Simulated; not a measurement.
Consider Zr in the hcp (Mg type) structure (space group P6_3/mmc, No. 194; a = 3.2459 Å, c = 5.1512 Å).

The values are results of r2SCAN, PAW, 500 eV (no spin-orbit coupling), earlier PAW set, not measurements.

Before the change:

```
Quantity           Result
---------------  --------
Volume per atom  23.50 Å³
c/a ratio           1.587
```

It is then changed as follows: every Zr is replaced by Mg; the structure is relaxed again.

Tabulated Pauling electronegativity and covalent radius: Zr 1.33, 1.75 Å; Mg 1.31, 1.41 Å.

Q: What does the calculation give for the volume per atom after the change?

A: The volume per atom falls by 0.87 Å³ to 22.63 Å³.

Q: What does the calculation give for the c/a ratio after the change?

A: The c/a ratio grows by 0.046 to 1.633.

Whether these cells are dynamically stable was not tested. The final runs are not spin-polarised.
